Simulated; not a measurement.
Input and output of a self-consistent single point for NaPt₂ (Fd-3m, 6 atoms in the cell) (unnamed code).

Method of the run: LDA (PW92) with spin-orbit coupling, PAW files made with PBE (plane waves; the unnamed code).

```yaml
crystal:
  lattice:
    - [0.00000, 3.75235, 3.75235]
    - [3.75235, 0.00000, 3.75235]
    - [3.75235, 3.75235, 0.00000]
  atoms:
    - { symbol: Na, position: [0.50000, 0.50000, 0.50000] }
    - { symbol: Na, position: [0.75000, 0.75000, 0.75000] }
    - { symbol: Pt, position: [0.12500, 0.12500, 0.12500] }
    - { symbol: Pt, position: [0.62500, 0.12500, 0.12500] }
    - { symbol: Pt, position: [0.12500, 0.12500, 0.62500] }
    - { symbol: Pt, position: [0.12500, 0.62500, 0.12500] }
```

Reference input (self-consistent single point, DFT, LDA (PW92), plane waves, PAW files made with PBE): basis.ecutwfc = 420 eV; kpoints.mp_grid.grid = 8 8 8; hamiltonian.xc = lda; hamiltonian.pseudopotentials = {kind: paw} (the program's default PAW files); scf.occupations.method = fermi_dirac; scf.occupations.width = 0.1 eV. This run's input differs from it in these lines:

Unnamed-code input:
```diff
@@ -22,3 +22,6 @@
     paw: { folder: ./paw }
-    kind: paw
+    kind: paw_fr
+magnetization:
+  noncollinear: true
+  spin_orbit: true
 scf:
```

Output (repeated stretches shortened):

```
SCF iter   1: F=—  HF=-52061.966342 eV  |F-HF|=—  |Δ(HF+E_count)|=         —  Δρ=1.43e-1  dr2=3.25e1  dr2_m=0.00e0 (ungated)  ethr=3.10e-3  |M|=0.00e0 ∫|m|=0.00e0 μB  |m|>n=0.0e0 m-floor=0.0e0 τ_xc=0.0e0  β_m=0.30  ⟨swp⟩=6.2  Hψ=6899  notcnv=0  defer=50
all-band conjugate gradients solve this SCF's bands
preconditioner: auto → Kerker (q_TF=auto, 2.656 Å⁻¹)
spin=Noncollinear: Kerker preconditioning applied to the charge; magnetization (m_x, m_y, m_z) channels mix plain (no charge-response kernel on spin).
   [... lines left out ...]
SCF iter   9: F=—  HF=-52053.409402 eV  |F-HF|=—  |Δ(HF+E_count)|=   7.55e-7  Δρ=1.29e-5  dr2=2.22e-7  dr2_m=0.00e0 (ungated)  ethr=2.17e-9  |M|=0.00e0 ∫|m|=0.00e0 μB  |m|>n=0.0e0 m-floor=0.0e0 τ_xc=0.0e0  β_m=0.98  ⟨swp⟩=2.0  Hψ=2541  notcnv=0  defer=182
SCF iter  10: F=-52053.409402 eV  HF=-52053.409402 eV  |F-HF|=7.20e-10  |Δ(HF+E_count)|=   3.08e-8  Δρ=2.79e-6  dr2=8.91e-9  dr2_m=0.00e0 (ungated)  ethr=1.11e-10  |M|=0.00e0 ∫|m|=0.00e0 μB  |m|>n=0.0e0 m-floor=0.0e0 τ_xc=0.0e0  ⟨swp⟩=10.7  Hψ=6108  notcnv=0
SCF 1 converged in 10 iterations: F = -52053.409402 eV  dr2 = 8.91e-9
Magnetization: |M| = 0.0000 μB,  M = (+0.0000, +0.0000, +0.0000) μB
Absolute magnetization: 0.0000 μB (∫|m|)
  site 0: m = (+0.0000, +0.0000, +0.0000) μB, |m| = 0.0000 μB  (R = 1.28 Å)
  site 1: m = (+0.0000, +0.0000, +0.0000) μB, |m| = 0.0000 μB  (R = 1.28 Å)
  site 2: m = (+0.0000, +0.0000, +0.0000) μB, |m| = 0.0000 μB  (R = 1.09 Å)
  site 3: m = (+0.0000, +0.0000, +0.0000) μB, |m| = 0.0000 μB  (R = 1.09 Å)
  site 4: m = (+0.0000, +0.0000, +0.0000) μB, |m| = 0.0000 μB  (R = 1.09 Å)
  site 5: m = (+0.0000, +0.0000, +0.0000) μB, |m| = 0.0000 μB  (R = 1.09 Å)
Free energy (F): -52053.409402 eV
Internal energy: -52053.307241 eV  (E = F + TS)
E sigma→0 (E₀):  -52053.358322 eV
Entropy (-TS):   -0.102161 eV (-17.027 meV/atom)
Fermi energy:    13.750835 eV
   [... lines left out ...]
  atom   1  Na    -0.00000000     0.00000000     0.00000000
   [... zero for the other atoms too ...]
--- Stress (GPa, compression-positive) ---
       -5.336098       0.000000       0.000000
        0.000000      -5.336098      -0.000000
       -0.000000       0.000000      -5.336098
  P = ⅓ Tr σ = -5.3361 GPa (-53.361 kbar)
  The stress holds the Pulay correction. Without it, at fixed plane waves, as pw.x and ABINIT print it: P = -5.4900 GPa
```

The run converged in 10 iterations. Against the reference run the pressure hardly changes (-5.25 to -5.34 GPa).

The starting cell comes from a database of computed structures (which also holds hypothetical and non-ambient phases and stackings), without a prior relaxation at this level. With a pressure of about -5 GPa the cell is away from its equilibrium volume at this level. The unnamed code's pressure includes its estimate of the finite-basis (Pulay) stress.
